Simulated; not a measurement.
# Effective masses and thermopower of MgSe under load (space group Immm)

Here is the system:

```
MgSe
1.0
    0.01617     2.73476     2.71962
    2.73476     0.01617     2.71962
    2.75093     2.75093     0.00000
Mg Se
1 1
Direct
  0.00000   0.00000   0.00000
  0.50000   0.50000   0.50000
```

Level of theory: PBEsol with spin-orbit coupling, rigid bands (plane waves, PAW). Condition of this run: uniaxial stress along [110] of -1 GPa (compression positive) (the target of the relaxation). Geometry: cell and atoms relaxed with PBEsol, then loaded as said.

```
Quantity                                                                                                                                                          Result
---------------------------------------------------------------------------------------------------------------------------------------  -------------------------------
band gap                                                                                                                                                         1.57 eV
electron conductivity mass (300 K, dilute)                                                                                               0.27 (x), 0.27 (y), 0.35 (z) mₑ
hole conductivity mass (300 K, dilute)                                                                                                   0.70 (x), 0.70 (y), 0.98 (z) mₑ
effective density of states N_c (300 K)                                                                                                                      7.0e18 cm⁻³
effective density of states N_v (300 K)                                                                                                                      2.2e19 cm⁻³
density-of-states mass, electrons                                                                                                                                0.43 mₑ
density-of-states mass, holes                                                                                                                                    0.90 mₑ
Seebeck coefficient, n-type 1e19 cm⁻³, 300 K                                                                                                                   -234 μV/K
best n-type power factor at 300 K for τ = 10 fs (best axis; densities from 1e16 to 1e21 cm⁻³ tried, whether or not they can be reached)      6.8 μW/(cm·K²) at 3e19 cm⁻³
Seebeck coefficient, p-type 1e19 cm⁻³, 300 K                                                                                                                    329 μV/K
```

Rigid bands; masses and Seebeck coefficients take one relaxation time τ for all states and one kind of carrier; polarons and phonon drag are left out. The x, y and z masses are taken along the cubic axes, not the principal axes of the loaded crystal. Equal x and y values therefore don't mean that the xy plane is isotropic: holes are much heavier along the loaded [110] direction than perpendicular to it in that plane.
